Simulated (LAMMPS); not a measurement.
Twist boundaries about [110] in Ni (fcc) at 0 K, each the lowest of many starting structures.

Computed with classical force field (static), pair style eam, the elements' _smf7.eam files (smf7), run in LAMMPS.

```tsv
rotation (°)	energy	Σ	excess volume	plane
38.9	1.41 J/m²	9	0.28 Å	(110)
70.5	1.07 J/m²	3	0.08 Å	(110)
109	1.07 J/m²	3	0.09 Å	(110)
```

The rotations by 70.5° and 109° give the same Σ3 boundary up to mirror image, since [110] is a twofold axis of fcc. The small difference between their excess volumes is scatter between the two searches, not an effect of the angle.

Caution (row 38.9): the lowest energy was reached by under three starts, so a lower structure may have been missed.
